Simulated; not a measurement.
Step 1 of the relaxation of Si vacancy + C vacancy + Nb interstitial in 4H silicon carbide, charge −1: positions (Å) and forces (eV/Å). The numbers are results of PBE, PAW (plane waves to 420 eV), not measurements. 2×2×2 Γ-centred k-points, no spin polarisation. The relaxation began from the geometry relaxed at the charge before, with small random moves. Other starts of this defect can end lower.

```
71
Lattice="9.2823 0.0000 0.0000 -4.6411 8.0387 0.0000 0.0000 0.0000 10.1293" Properties=species:S:1:pos:R:3:forces:R:3 pbc="T T T"
Si     0.0009     0.0036     5.0613    0.2135    0.0580    0.0764
Si     0.0166     0.0104    10.1401   -0.8798   -0.2495   -0.4818
Si     0.0068     1.7909     2.5292   -0.1948   -0.0386    0.2181
Si     1.5559     0.8956     7.5914   -0.0554   -0.0669   -0.0933
C      0.0054     0.0085     1.8986    0.0476   -0.1117    0.1745
C      0.0075     0.0021     6.9510   -0.0996   -0.1379    0.2707
C     -0.0018     1.7926     4.4407   -0.0586    0.1245   -0.1051
C      1.5521     0.8994     9.4943   -0.1051   -0.2094    0.1468
Si    -1.5702     2.7157     5.0798    0.4407   -0.6120    0.6650
Si    -1.5249     2.6693    10.0987   -0.7918    0.7375   -1.1781
Si    -1.5359     4.4686     2.5346   -0.2578   -0.4001   -0.1101
Si     0.0334     3.5485     7.5848   -0.5128    0.6745    0.2818
C     -1.5385     2.6560     1.8862   -0.0249    0.6045    0.1771
C     -1.5191     2.6587     7.0062    1.2121   -0.3310   -1.0233
C     -1.5490     4.4676     4.4400   -0.0325    0.3170   -0.0524
C      0.0466     3.6018     9.4846    0.0016   -0.3004    0.5161
Si    -3.1243     5.3454     5.0744    0.7237    0.4090    0.6122
Si    -3.0910     5.4165    10.1641   -0.1859   -1.6336   -1.7580
Si    -3.0922     7.1521     2.5382    0.0204   -0.1021    0.0494
Si    -1.4923     6.2812     7.5894   -1.3980   -0.5418    0.3090
C     -3.0952     5.3587     1.9228    0.0967    0.1508    0.0717
C     -3.0936     5.4424     6.9613    0.1578    0.0778    0.2930
C     -3.0861     7.1426     4.4327   -0.1757    0.1762   -0.0044
C     -1.5298     6.2367     9.5239    0.0283    1.4373   -0.3414
Si     3.0990     0.0027     5.0615   -0.1810   -0.1080    0.0298
Si     3.0917     0.0128    10.1418    0.6836   -0.3497   -0.5642
Si     3.0954     1.7938     2.5303    0.2760   -0.0716   -0.1086
Si     4.6239     0.8817     7.5597    0.3366    0.3238    1.3571
C      3.0956     0.0023     1.8969   -0.0717    0.1013    0.3079
C      3.1006     0.0026     6.9552   -0.0501    0.0700   -0.1106
C      3.1014     1.7982     4.4340   -0.1985   -0.3241   -0.1704
C      4.6491     0.9076     9.5206   -0.3955   -1.4687   -0.2629
Si     1.5561     2.6851     5.0549   -0.3023   -0.1455    0.2460
Si     1.5469     2.6692    10.1431    0.1099    0.8595   -0.7041
Si     1.5546     4.4697     2.5335   -0.1814    0.0500   -0.0224
Si     3.0869     3.5721     7.5589    0.2635   -0.4467    0.9343
C      1.5464     2.6859     1.9034    0.1990   -0.0696    0.0915
C      1.5560     2.6812     6.9533    0.0575   -0.2066   -0.3863
C      1.5504     4.4714     4.4415    0.0217    0.0238   -0.2046
C      3.0628     3.5792     9.4717    0.0168   -0.0103    0.8036
Si     0.0034     5.3650     5.0646   -0.1443   -0.0580    0.0413
Si    -0.0018     5.4012    10.1342    0.3954   -0.9802   -0.2730
Si     0.0065     7.1500     2.5313   -0.1077   -0.0187    0.0151
Si     1.5479     6.2610     7.5913    0.4089    0.0375    0.2362
C     -0.0010     5.3618     1.9011    0.2184    0.1029    0.1271
C      0.0200     5.3959     6.9468    0.1005   -0.8275    0.0664
C      0.0055     7.1445     4.4378    0.0078    0.1951   -0.1762
C      1.5474     6.2573     9.5025    0.2674    0.1477    0.2851
Si     6.1915     0.0024     5.0652    0.0966    0.1180    0.4375
Si     6.2106     0.0009    10.1678   -0.8137   -0.0112   -1.2156
Si     6.1946     1.7913     2.5319    0.2584   -0.0534   -0.0119
Si     7.7741     0.8880     7.6081   -0.6067    0.1497   -0.0087
C      6.1963     0.0025     1.8971   -0.0553   -0.0895    0.6015
C      6.1918     0.0213     6.9884    0.2909   -0.4928   -0.7798
C      6.1973     1.7918     4.4402   -0.2973   -0.0588   -0.1626
C      7.7006     0.8664     9.4989    1.5238   -0.1662    0.3443
Si     4.6319     2.6603     5.0754    0.5225    0.5986    0.6869
Si     4.6086     2.6421    10.1592    0.8086    1.2726   -2.4989
Si     4.6393     4.4670     2.5336    0.2857   -0.2797   -0.0244
C      4.6733     2.6644     1.8694   -0.6889    0.4213    1.3279
C      4.6094     2.6404     7.0031   -0.8737   -0.1231   -1.3289
C      4.6440     4.4745     4.4380   -0.4504   -0.5282   -0.1730
Si     3.0950     5.3692     5.0623    0.1460   -0.2179    0.1363
Si     3.1152     5.3599    10.1591   -0.8290   -0.4595   -0.9950
Si     3.0919     7.1511     2.5340    0.2473   -0.0116   -0.0194
Si     4.6090     6.2586     7.6184    1.0145   -0.0990   -0.2556
C      3.1009     5.3595     1.8977   -0.0842    0.0197    0.4307
C      3.1083     5.3316     6.9529   -0.5338    0.8389   -0.0942
C      3.0980     7.1441     4.4365   -0.0768    0.1312   -0.0591
C      4.6046     6.2520     9.5221    0.4585    0.9398    0.0623
Nb     6.1912     3.5467     8.0004   -0.2431    1.2426    3.3286
```

The cell's energy here lies 1.20 eV above the relaxed end, reached after 6 steps.
